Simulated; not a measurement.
# Effect of Mo → Ir on MoS2

Base system: MoS$_{2}$ in the 3R-MoS2 type structure (space group R3m, No. 160; a = 3.175 Å, c = 18.586 Å (hexagonal axes); layered, stacked along the Cartesian z axis).

The change: Ir takes the place of Mo on all its sites, then cell and atoms are relaxed.

Level of theory: r2SCAN+rVV10, scalar-relativistic without spin-orbit coupling, earlier PAW set. Γ-centred 16×16×16 mesh, Fermi–Dirac width 0.05 eV, for the changed cell.

```json
[
 {"quantity": "volume per atom", "base": "18.03 Å³", "changed": "17.76 Å³", "shift": "-0.27 Å³"},
 {"quantity": "density", "base": "4.91 g/cm³", "changed": "7.99 g/cm³", "shift": "+3.08 g/cm³"},
 {"quantity": "lattice parameter a", "base": "3.175 Å", "changed": "3.361 Å", "shift": "+0.1852 Å"},
 {"quantity": "c/a ratio", "base": "5.853", "changed": "4.864", "shift": "-0.989"},
 {"quantity": "space group", "base": "R3m (No. 160)", "changed": "R3m (No. 160)", "shift": "–"},
 {"quantity": "shortest interatomic distance", "base": "2.403 Å", "changed": "2.346 Å", "shift": "-0.057 Å"},
 {"quantity": "band gap", "base": "1.02 eV", "changed": "zero", "shift": "–"}
]
```

Final structure:

```xyz
3
Lattice="1.6803 0.9701 5.4483 -1.6803 0.9701 5.4483 0.0000 -1.9402 5.4483" Properties=species:S:1:pos:R:3 pbc="T T T"
Ir     0.0000     0.0000     0.0604
S      0.0000     0.0000    12.2758
S      0.0000     0.0000     9.4565
```

Cost of the whole job for the changed cell (relaxation, final SCF and bands): about 16 core-minutes (a rough figure).

Stability against distortions was not tested. As relaxed here, IrS2 is a hypothetical phase, not in the database extracts checked. The final runs are not spin-polarised. An odd electron count without spin: IrS2. IrS2 changed shape or symmetry markedly on relaxing and may have left the parent's structure type. IrS2 has a high density of states at the Fermi level and may be magnetic at this level.
